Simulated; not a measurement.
Consider the energy of one form of MgC6 over another. The value is E(A) − E(B), in meV per atom.

A: MgC6 (R-3m), 7 atoms in the cell; this is a structure built by hand that this text hasn't matched to a measured one, k-point mesh 10×10×10 on the run's own vectors.
```yaml
crystal:
  lattice:
    - [-2.17169, 3.76148, 0.00000]
    - [-4.34338, 0.00000, 0.00000]
    - [-2.17169, 1.25383, 4.14319]
  atoms:
    - { symbol: C, position: [0.83266, 0.50000, 0.50000] }
    - { symbol: C, position: [0.50000, 0.83266, 0.50000] }
    - { symbol: C, position: [0.83266, 0.16734, 0.50000] }
    - { symbol: Mg, position: [0.00000, 0.00000, 0.00000] }
    - { symbol: C, position: [0.50000, 0.16734, 0.50000] }
    - { symbol: C, position: [0.16734, 0.83266, 0.50000] }
    - { symbol: C, position: [0.16734, 0.50000, 0.50000] }
```

B: MgC6 (P6/mmm), 7 atoms in the cell; this is a structure built by hand that this text hasn't matched to a measured one, k-point mesh 10×12×12 on the run's own vectors.
```xyz
7
Lattice="0.0000 0.0000 4.0046 4.3518 0.0000 0.0000 -2.1759 3.7688 0.0000" Properties=species:S:1:pos:R:3 pbc="T T T"
Mg     0.0000     0.0000     0.0000
C     -0.7282     1.2613     2.0023
C     -1.4477     2.5075     2.0023
C      2.8954     0.0000     2.0023
C      1.4565     0.0000     2.0023
C      1.4477     2.5075     2.0023
C      0.7282     1.2613     2.0023
```

All numbers come from an electronic-structure code, plane waves with PAW, the program's default PAW set, cutoff 420 eV, 500 eV for r2SCAN. The structures are at rest with PBE; other levels are single points on them, but for the rows marked own geometry. Neutral cells; Fermi-Dirac smearing of at most 0.05 eV in the solids, energies taken to zero width. The lattices are those relaxed with PBE, so at other levels the solids can be strained, which adds to the spread. A dispersion term (D3(BJ), or D4 for r2SCAN) was computed beside these levels and is taken off wherever the name lacks it. No zero-point or thermal terms. The structures are the rest points that the relaxations reached, not proven lowest.

Levels: PBE, LDA, PBEsol, RPBE, r2SCAN, r2SCAN (own geometry).

### Question
Which lies lower at each level?

### Answer
MgC6 (R-3m) (A): PBE (-5), RPBE (-6); too close to call: LDA (-1), PBEsol (-3), r2SCAN (3), r2SCAN (own geometry) (4) (values in meV/atom; within 4 meV/atom of zero counts as too close to call). The levels span 10 meV/atom, from RPBE (-6) to r2SCAN (own geometry) (4).
